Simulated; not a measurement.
Start from BeO in the wurtzite structure (space group P6_3mc, No. 186; a = 2.6905 Å, c = 4.3699 Å). Axes: x lies along a and z along c of the hexagonal cell.

The values are results of r2SCAN, PAW, 500 eV (without spin-orbit coupling), not measurements.

For the base:

```
Quantity                                      Result
-----------------------------  ---------------------
Band gap                                     8.55 eV
Valence-band top at Γ          0.00, -0.04, -0.04 eV
Shortest interatomic distance                1.643 Å
```

Now apply this change: the symmetric strain tensor [0.0055 0.0162 0.0007; 0.0162 -0.0183 -0.0029; 0.0007 -0.0029 0.0137]; the atoms relax in the strained cell.

**Question.** Estimate the effect on the energy relative to the base, band gap, stress, valence-band top at Γ and shortest interatomic distance.

**Answer.** The energy increases by 8.7 meV/atom; the band gap shrinks by 0.20 eV to 8.35 eV; the stress (xx, yy, zz, yz, xz, xy; compression positive) comes out as (-1.28, 7.13, -5.83, 0.79, -0.17, -5.89) GPa; the valence-band top at Γ (three highest levels, from the VBM) goes from 0.00, -0.04, -0.04 eV to 0.00, -0.23, -0.27 eV; the shortest interatomic distance falls by 0.014 Å, from 1.643 Å to 1.629 Å.

Whether these cells are dynamically stable was not tested.
